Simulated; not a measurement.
Start from Rh in the fcc (Cu type) structure (space group Fm-3m, No. 225; relaxed with 0.1 eV smearing).

```xyz
1
Lattice="0.0000 1.9160 1.9160 1.9160 0.0000 1.9160 1.9160 1.9160 0.0000" Properties=species:S:1:pos:R:3 pbc="T T T"
Rh     0.0000     0.0000     0.0000
```

Cartesian axes are those of the cell as printed.

Calculations: PBE (PAW, no SOC).

One thing is altered: biaxial strain −0.83 %, plane normal [111], relaxed out of plane (Cartesian); in-plane vectors clamped, the third vector and the atoms free.

Question: What happens to the out-of-plane strain and energy relative to the base?

Answer: The out-of-plane strain amounts to +0.45 %; the energy goes up by 3.5 meV/atom.

Whether these cells are dynamically stable was not tested. The final runs are not spin-polarised.
